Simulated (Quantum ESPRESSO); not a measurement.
A working Quantum ESPRESSO input for SiS₂ (Ibam, 6 atoms in the cell) (DFT, PBE, plane waves, PseudoDojo stringent norm-conserving (PBE) pseudopotentials):

```fortran
&control
 calculation = 'scf'
 prefix = 'scf'
 outdir = './out'
 pseudo_dir = './'
 verbosity = 'high'
 tprnfor = .true.
 tstress = .true.
/
&system
 ibrav = 0
 nat = 6
 ntyp = 2
 ecutwfc = 60
 occupations = 'smearing'
 smearing = 'cold'
 degauss = 0.0147
/
&electrons
 conv_thr = 1e-10
 mixing_beta = 0.3
/
ATOMIC_SPECIES
S     32.0600  S.upf
Si    28.0850  Si.upf
ATOMIC_POSITIONS crystal
S     0.1182000000    0.2088000000    0.3270000000
S     0.8818000000    0.7912000000    0.6730000000
S     0.6182000000    0.2912000000    0.9094000000
S     0.3818000000    0.7088000000    0.0906000000
Si    0.7500000000    0.7500000000    0.0000000000
Si    0.2500000000    0.2500000000    0.0000000000
K_POINTS automatic
6 6 6  0 0 0
CELL_PARAMETERS angstrom
  -2.7820000000     4.7725000000     2.7760000000
   2.7820000000    -4.7725000000     2.7760000000
   2.7820000000     4.7725000000    -2.7760000000
```

The run converged in 14 iterations: free energy E − TS -1431.8802 eV; top of the valence band (on the code's own zero) 2.96 eV; gap on the k-point mesh 2.82 eV; pressure 2.38 GPa; largest force (vector length) 0.290 eV/Å. Each of these slips is then made, one at a time:

(1)
```diff
- ntyp = 2
+ ntyp = 1
```

(2)
```diff
+ tot_charge = -1
```

Problem. How does each altered input end?

Solution. 
(1) A species count that does not match the list of species. The program stopped before any SCF iteration.
```
Error in routine read_cards (5):
species Si in ATOMIC_POSITIONS is nonexistent
```

(2) An unintended net charge. The run converged in 13 iterations without an error; against the sound input the pressure goes from 2.38 to 14.97 GPa, the largest force goes from 0.290 to 1.108 eV/Å and no clean gap remains on the mesh (levels overlap or are partly filled), against 2.82 eV before. The full log also holds: “c_bands:  1 eigenvalues not converged”.

The starting cell comes from a database of published, mostly measured structures (it also holds non-ambient and calculated ones), without a prior relaxation at this level.

Left out of this page: 3 runs of the series outside the window shown, repeating another row's setting, or not comparable.
